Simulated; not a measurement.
Base system: BeTe in the zinc blende structure (space group F-43m, No. 216; a = 5.6044 Å). Axes: x, y, z lie along the cube axes.

Calculations: Kohn–Sham DFT with the PBEsol functional, run with PAW and 420 eV plane waves, no spin-orbit coupling.

Strains are applied to the cell and any free atomic positions relax; under biaxial strain the out-of-plane vector relaxes too.

One change was made to it. Results:

```json
[
 {"quantity": "band gap", "base": "1.84 eV", "after": "1.72 eV"},
 {"quantity": "valence-band top at Γ (three highest levels, from the VBM)", "base": "0.00, 0.00, 0.00 eV", "after": "0.00, -0.10, -0.10 eV"},
 {"quantity": "smallest direct gap", "base": "3.61 eV", "after": "3.53 eV"}
]
```

Q: Which change produced these results?
A. tensor shear ε_yz = −3.44 %
B. biaxial strain +1.02 %, plane normal [001], relaxed out of plane
C. strain tensor (xx, yy, zz, yz, xz, xy) = (+0.04, +0.55, −1.71, +0.38, −0.39, +0.12) %
D. uniaxial strain ε_yy = +5.81 %
E. biaxial strain +4.51 %, plane normal [001], relaxed out of plane

A: B, biaxial strain +1.02 %, plane normal [001], relaxed out of plane. For comparison, the valence-band top at Γ in the other runs: strain tensor (xx, yy, zz, yz, xz, xy) = (+0.04, +0.55, −1.71, +0.38, −0.39, +0.12) % gives 0.00, -0.12, -0.15 eV; biaxial strain +4.51 %, plane normal [001], relaxed out of plane gives 0.00, -0.37, -0.37 eV; tensor shear ε_yz = −3.44 % gives 0.00, -0.35, -0.57 eV; uniaxial strain ε_yy = +5.81 % gives 0.00, 0.00, -0.32 eV.

With Te present, leaving out spin-orbit coupling can change the band edges. No phonon test of stability was made.
